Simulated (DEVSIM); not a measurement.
Structure: Ni/Ta2O5/n-Ge capacitor, at 300 K.

| layer (left to right) | material | thickness (nm) | Nd (cm⁻³) |
|---|---|---|---|
| 1 | Ta2O5 | 14.0 | - |
| 2 | Ge | 14000 | 1.9e14 |

Metal gate on the left, work function 5.1 eV. Fixed charge at the semiconductor interface 1.3e12 cm⁻² (in units of +e); no interface traps.

This is a model device: material constants are rounded textbook-type values typed into the input, and sizes, dopings and lifetimes were drawn at random. Values at 300 K.

```tsv
parameter	Ta2O5	Ge
gap (eV)	4.4	0.664
affinity (eV)	3.3	4
permittivity	24	16
Nc (cm⁻³)	-	1.04e19
Nv (cm⁻³)	-	6e18
```

Model (solved in DEVSIM): 1D Poisson equation in equilibrium, Boltzmann statistics, complete ionisation; no quantum confinement or tunnelling. Metal contacts follow the ideal Schottky-Mott rule: no Fermi-level pinning, no interface dipoles.

Problem. Tabulate band edges, carrier densities and field at 0.55 V on the gate.

Solution. Energies count from the Fermi level of the right contact; mesh points crowd at the junctions.

```tsv
x (μm)	Ec (eV)	Ev (eV)	n (cm⁻³)	p (cm⁻³)	field (V/cm)
0.000	1.250	-3.150	< 1e2	< 1e2	-100000
0.001681	1.233	-3.167	< 1e2	< 1e2	-100000
0.005380	1.196	-3.204	< 1e2	< 1e2	-100000
0.01062	1.144	-3.256	< 1e2	< 1e2	-100000
0.01371	1.113	-3.287	< 1e2	< 1e2	-100000
0.01520	0.410	-0.254	1.3e12	3.3e14	-2500
0.01895	0.409	-0.255	1.4e12	3.1e14	-2500
0.03424	0.405	-0.259	1.6e12	2.7e14	-2400
0.06814	0.398	-0.266	2.2e12	2.0e14	-2200
0.1557	0.379	-0.285	4.4e12	9.9e13	-1900
0.3819	0.343	-0.321	1.8e13	2.4e13	-1300
1.306	0.288	-0.376	1.5e14	2.8e12	-160
3.354	0.282	-0.382	1.9e14	2.3e12	≈ 0
8.302	0.282	-0.382	1.9e14	2.3e12	≈ 0
12.38	0.282	-0.382	1.9e14	2.3e12	≈ 0
13.38	0.282	-0.382	1.9e14	2.3e12	≈ 0
13.77	0.282	-0.382	1.9e14	2.3e12	≈ 0
13.92	0.282	-0.382	1.9e14	2.3e12	≈ 0
13.99	0.282	-0.382	1.9e14	2.3e12	≈ 0
14.01	0.282	-0.382	1.9e14	2.3e12	≈ 0
14.01	0.282	-0.382	1.9e14	2.3e12	≈ 0
14.01	0.282	-0.382	1.9e14	2.3e12	≈ 0
```
